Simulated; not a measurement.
The parent structure is Rh in the fcc (Cu type) structure (space group Fm-3m, No. 225).

```
Rh
1.0
    0.00000     1.90000     1.90000
    1.90000     0.00000     1.90000
    1.90000     1.90000     0.00000
Rh
1
Direct
  0.00000   0.00000   0.00000
```

The other end (x = 1) is Ir in the fcc (Cu type) structure (space group Fm-3m, No. 225): 14.20 Å³/atom, gap zero.

Calculations: Kohn–Sham DFT with the r2SCAN functional, run with PAW and 500 eV plane waves, no SOC.

Base values:

The shortest interatomic distance is 2.687 Å.

The change: Ir replaces 33.3 % of the Rh, ordered in a cell of 3 atoms (starting symmetry I4/mmm) and fully relaxed.

Tabulated Pauling electronegativity and covalent radius: Rh 2.28, 1.42 Å; Ir 2.20, 1.41 Å.

Starting cell:

```xyz
3
Lattice="0.0000 -1.9075 -1.9075 0.0000 -1.9075 1.9075 -5.7224 1.9075 0.0000" Properties=species:S:1:pos:R:3 pbc="T T T"
Rh     0.0000     0.0000     0.0000
Ir    -3.8149     0.0000     0.0000
Rh    -1.9075    -1.9075     0.0000
```

Q: Estimate the effect on the mixing energy.

A: The mixing energy amounts to -0.02 eV/atom (to 0.01 eV only: unlike meshes or grids).

Q: Estimate the effect on the shortest interatomic distance.

A: The shortest interatomic distance drops by 0.003 Å (2.687 Å → 2.684 Å).

Each cell is one ordered arrangement of few atoms, which overstates ordering effects compared with a random alloy. Stability against distortions was not tested. All final runs are without spin polarisation. An odd electron count without spin: IrRh2.
